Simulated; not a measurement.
Several settings converged on HfTeSe (P3m1, 3 atoms in the cell)

```
CELL_PARAMETERS angstrom
      3.86459     0.00000     0.00000
     -1.93230     3.34683     0.00000
      0.00000     0.00000     6.73573
ATOMIC_POSITIONS crystal
  Hf 0.00000 0.00000 0.98177
  Te 0.66667 0.33333 0.25072
  Se 0.33333 0.66667 0.76752
```

Base method: LDA (PW92), default PAW files made with PBE (plane waves).

Base settings: basis.ecutwfc = 30.9 Ry; kpoints.mp_grid.grid = 10 10 5; hamiltonian.xc = lda; hamiltonian.pseudopotentials = {kind: paw} (the program's default PAW files); scf.occupations.method = fermi_dirac; scf.occupations.width = 0.0073 Ry.

**Zone-centre phonons against the cutoff**

In this ladder: phonons.method = dfpt.

The mesh stays at the base's, so the ladder's end is converged at best in this setting alone.

Frequencies are those of the unrelaxed cell, without the LO-TO term of polar crystals.

Only quantities that move along the ladder and can be compared are tabulated.

```csv
basis.ecutwfc,highest zone-centre frequency (cm⁻¹),lowest optical frequency (cm⁻¹)
15.4 Ry,188.8,78.1
18.4 Ry,195.8,86.5
21.7 Ry,192.8,91.1
30.9 Ry,193.2,91.2
37.1 Ry,193.2,91.2
```

Coarsest basis.ecutwfc that holds the lowest optical frequency within 1 cm⁻¹ of the last step, with all finer ones: 21.7 Ry; the step before is off by 4.6 cm⁻¹.

Coarsest basis.ecutwfc that holds the highest zone-centre frequency within 1 cm⁻¹ of the last step, with all finer ones: 21.7 Ry; the step before is off by 2.6 cm⁻¹.

**Zone-centre phonons against the mesh**

In this ladder: phonons.method = dfpt.

Frequencies are those of the unrelaxed cell, without the LO-TO term of polar crystals.

Only quantities that move along the ladder and can be compared are tabulated.

```tsv
kpoints.mp_grid.grid	highest zone-centre frequency (cm⁻¹)	lowest optical frequency (cm⁻¹)
3 3 2	184.5	-20.0
4 4 2	191.9	85.8
5 5 3	192.3	92.1
8 8 4	193.2	92.7
9 9 5	193.2	91.9
14 14 7	193.2	88.9
```

Coarsest kpoints.mp_grid.grid that holds the lowest optical frequency within 10 cm⁻¹ of the last step, with all finer ones: 4 4 2; the step before is off by 110 cm⁻¹.

Coarsest kpoints.mp_grid.grid that holds the highest zone-centre frequency within 2 cm⁻¹ of the last step, with all finer ones: 4 4 2; the step before is off by 8.7 cm⁻¹.

**The force threshold of a relaxation**

On HfTeSe (P3m1, 3 atoms in the cell): one atom moved by 0.15 angstrom.

In this ladder: relax = atoms.

The mesh stays at the base's, so the ladder's end is converged at best in this setting alone.

Only quantities that move along the ladder and can be compared are tabulated.

```tsv
relax.f_tol	free energy less the last step's (meV/atom)	largest force left (eV/Å)	relaxation steps
0.2 eV/Å	0.23	0.1239	4
0.1 eV/Å	0.01	0.0161	4
0.05 eV/Å	0.01	0.0161	4
0.03 eV/Å	0.01	0.0162	5
0.02 eV/Å	0.01	0.0162	5
0.005 eV/Å	0.00	0.0002	6
0.001 eV/Å	0.00	0.0001	6
```

Coarsest relax.f_tol that holds the largest force left within 0.01 eV/Å of the last step, with all finer ones: 0.005 eV/Å; the step before is off by 0.016 eV/Å.

Coarsest relax.f_tol that holds the free energy within 0.2 meV/atom of the last step, with all finer ones: 0.1 eV/Å; the step before is off by 0.23 meV/atom.

On the base run: the starting cell comes from a database of computed structures (which also holds hypothetical and non-ambient phases and stackings), without a prior relaxation at this level. Its lattice was rescaled by up to half a per cent.

Keys are those of the program.
